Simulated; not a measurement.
Cd: pressure series

Consider Cd in the hcp (Mg type) structure (space group P6_3/mmc, No. 194; a = 3.016 Å, c = 5.819 Å).

Cell and atoms are relaxed at each pressure.

Method: plane-wave PAW DFT at the PBE level (unnamed code 420 eV), no spin-orbit coupling.

| P (GPa) | V (Å³/atom) |
|---|---|
| -2.00 | 24.431 |
| -1.00 | 23.582 |
| 0.90 | 22.408 |
| 2.09 | 21.790 |
| 4.50 | 20.924 |
| 9.00 | 19.749 |
| 15.00 | 18.569 |
| 22.51 | 17.551 |
| 30.01 | 16.800 |

A third-order Birch–Murnaghan fit to these points gives V₀ = 22.90 Å³/atom, B₀ = 38 GPa and B₀′ = 6.1. At pressure 30 GPa the volume is 73.4 % of V₀.

Load acts through the strain it causes; cell and atoms are relaxed under it. Whether these cells are dynamically stable was not tested. Competing high-pressure phases were not computed.
